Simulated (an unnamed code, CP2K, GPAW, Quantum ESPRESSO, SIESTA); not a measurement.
## V2NiS4 (C2/m, 7 atoms in the cell) computed with different codes at matched settings

Self-consistent single point.

```xyz
7
Lattice="6.0594 -1.6134 0.0000 6.0594 1.6134 0.0000 -2.5575 0.0000 5.2431" Properties=species:S:1:pos:R:3 pbc="T T T"
V      2.3347     0.0000     1.6282
V      7.2266     0.0000     3.6148
Ni     0.0000     0.0000     0.0000
S      9.3938     0.0000     2.8957
S      0.1676     0.0000     2.3474
S      5.2150     0.0000     5.1459
S      4.3464     0.0000     0.0972
```

All programs got the same cell, k-point mesh and kind of occupations (in the unnamed code's words: kpoints.mp_grid.grid = 5 5 3; scf.occupations.method = gaussian; scf.occupations.width = 0.05 eV); potentials, basis and cutoffs are each program's usual ones.

| code | model | pressure (GPa) | largest force (eV/Å) | k-points | cutoff |
|---|---|---|---|---|---|
| GPAW | PBEsol, GPAW PAW datasets PBEsol (made by gpaw-setup) | -3.07 | 0.259 | 24 | 850 eV |
| CP2K | PBEsol, GPW, DZVP-MOLOPT-SR-GTH basis, GTH-PBE potentials (GTH_POTENTIALS) | -3.71 | 0.192 | 38 | grid 600 Ry |
| unnamed code | PBEsol, PAW files made with PBE | -4.26 | 0.168 | 24 | 420 eV |
| Quantum ESPRESSO | PBEsol, GBRV 1.5 ultrasoft (PBESOL) pseudopotentials | -4.24 | 0.158 | 24 | 50 Ry |
| SIESTA | GGA PBEsol, numerical atomic orbitals DZP, PseudoDojo PBEsol standard norm-conserving potentials (rewritten from UPF to PSML) | -5.84 | 0.404 | 38 | grid 400 Ry |

Size of the force on each atom (eV/Å):

```tsv
code	V1	V2	Ni3	S4	S5	S6	S7
GPAW	0.116	0.116	0.000	0.259	0.259	0.189	0.189
CP2K	0.112	0.112	0.000	0.192	0.192	0.172	0.172
unnamed code	0.100	0.100	0.000	0.168	0.168	0.155	0.155
Quantum ESPRESSO	0.095	0.095	0.000	0.147	0.147	0.158	0.158
SIESTA	0.030	0.030	0.000	0.404	0.404	0.216	0.216
```

The spread over the programs that give each value: pressure within 2.77 GPa; largest force within 0.246 eV/Å.

The starting cell comes from a database of computed structures (which also holds hypothetical and non-ambient phases and stackings), without a prior relaxation at this level. Its lattice was rescaled by a random factor within 2.5 % of one. On the unnamed code's run: Spin polarisation is off, so a magnetic state, if there is one, cannot be reached. In the base run, with a pressure of about -4 GPa the cell is away from its equilibrium volume at this level. Without a gap this mesh is coarse (it stands for a supercell whose shortest vector is 16 Å).

### Question
Why do the programs differ, and what cannot be compared?

### Answer
Differences of this kind can come from the potentials, where these differ, and from what each basis and cutoff leave unconverged. The valence holds different numbers of electrons (GPAW 66, CP2K 68, the unnamed code 68, Quantum ESPRESSO 68, SIESTA 68). The zero of total energies and Fermi levels follows the potentials and each program's conventions, so they are not compared here. CP2K and SIESTA use small atom-centred bases, whose incompleteness enters pressures, forces and empty levels differently from a plane-wave cutoff. The unnamed code's pressure is given at a fixed set of plane waves, as the other plane-wave codes print theirs; with its correction for the finite basis it is -4.17 GPa. The programs reduce the same mesh by symmetry to different extents, which changes the work and not the result.

Left out of this page: ABINIT (with a known weakness of the program); Elk and FLEUR (not drawn, or without a comparable value).

Keys are those of the unnamed code.
